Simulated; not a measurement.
DFT, PBE, plane waves, the program's default PAW files: Fe2Si (from the phase in space group 164, mp-22787) (Si2Fe4), 6 atoms, spin-polarised from a ferromagnetic start (4 μB on Fe). Basis and mesh were picked for this test and aren't claimed converged.

```
Item                                                               Result
---------------------------------------  --------------------------------
cell                                     3.90, 3.90, 4.82 Å; 90, 90, 120°
task                                                         single point
k mesh                                                              6×6×4
hamiltonian.xc                                                        pbe
kind of files                                                         paw
scf.occupations.method                                        fermi_dirac
scf.occupations.width                                             0.05 eV
output.forces                                                        true
magnetization.spin_polarized                                         true
binding of workers (--pin)                                            off
k-point pools (--kpoint-pools)                                          1
memory maximum (--max-ram)                                           8GiB
accuracy                                                 medium (default)
basis.precision                                            auto (default)
basis.xc_grid                                                 2 (default)
scf.mixing.algorithm                                       auto (default)
scf.mixing.preconditioner                                  auto (default)
scf.convergence.dr2_threshold                             1e-07 (default)
scf.lower_state_search                                    light (default)
k-points after symmetry (for each spin)                                24
bands at the start                                                     53
electrons                                                              72
plane waves at Γ                                                     1265
cutoff (eV)                                                           420
FFT grid                                                         27×27×36
symmetry operations                                                    12
```

One run each.

All on 4 threads. Base settings, kept where nothing else is said: scf.eigensolver.kind = auto (default), scf.eigensolver.mixed_precision = false (default), scf.eigensolver.cushion = auto (default), scf.eigensolver.full_accuracy = false (default), scf.algorithm = auto (default) (scf.eigensolver.max_subspace_factor, scf.eigensolver.real_solve not set). The settings tried:
- scf.eigensolver.kind = davidson
- scf.eigensolver.full_accuracy = true
- scf.algorithm = density_mixing
- scf.eigensolver.kind = davidson, scf.eigensolver.max_subspace_factor = 2
- scf.eigensolver.real_solve = false
- the base settings
- scf.algorithm = direct_min
- scf.eigensolver.kind = davidson, scf.eigensolver.mixed_precision = true
- scf.eigensolver.mixed_precision = true
- scf.eigensolver.kind = davidson, scf.eigensolver.cushion = true
- scf.eigensolver.kind = davidson, scf.eigensolver.max_subspace_factor = 6

Question: Name the extremes by applications of H to a band: fewest, most, and any that don't converge.

Answer: Fewest applications of H to a band, with those close behind: scf.eigensolver.real_solve = false (71487); the base settings (71797); scf.algorithm = density_mixing (71797). Most among those that reach the base run's result: scf.algorithm = direct_min (258987). All converged.

```json
[
 {"setting": "scf.eigensolver.real_solve = false", "applications of H to a band": "71487", "SCF iterations (all cycles of the run, searches included)": "15", "end": "converged"},
 {"setting": "the base settings", "applications of H to a band": "71797", "SCF iterations (all cycles of the run, searches included)": "15", "end": "converged"},
 {"setting": "scf.algorithm = density_mixing", "applications of H to a band": "71797", "SCF iterations (all cycles of the run, searches included)": "15", "end": "converged"},
 {"setting": "scf.eigensolver.kind = davidson, scf.eigensolver.max_subspace_factor = 2", "applications of H to a band": "105249", "SCF iterations (all cycles of the run, searches included)": "15", "end": "converged"},
 {"setting": "scf.eigensolver.kind = davidson, scf.eigensolver.cushion = true", "applications of H to a band": "109238", "SCF iterations (all cycles of the run, searches included)": "15", "end": "converged"},
 {"setting": "scf.eigensolver.kind = davidson", "applications of H to a band": "113267", "SCF iterations (all cycles of the run, searches included)": "17", "end": "converged"},
 {"setting": "scf.eigensolver.kind = davidson, scf.eigensolver.max_subspace_factor = 6", "applications of H to a band": "113267", "SCF iterations (all cycles of the run, searches included)": "17", "end": "converged"},
 {"setting": "scf.eigensolver.kind = davidson, scf.eigensolver.mixed_precision = true", "applications of H to a band": "127996", "SCF iterations (all cycles of the run, searches included)": "17", "end": "converged"},
 {"setting": "scf.eigensolver.mixed_precision = true", "applications of H to a band": "127996", "SCF iterations (all cycles of the run, searches included)": "17", "end": "converged"},
 {"setting": "scf.eigensolver.full_accuracy = true", "applications of H to a band": "185281", "SCF iterations (all cycles of the run, searches included)": "16", "end": "converged"},
 {"setting": "scf.algorithm = direct_min", "applications of H to a band": "258987", "SCF iterations (all cycles of the run, searches included)": "12", "end": "converged"}
]
```

An iteration's cost differs between solvers, so these counts don't give the time.

Keys are those of the program.
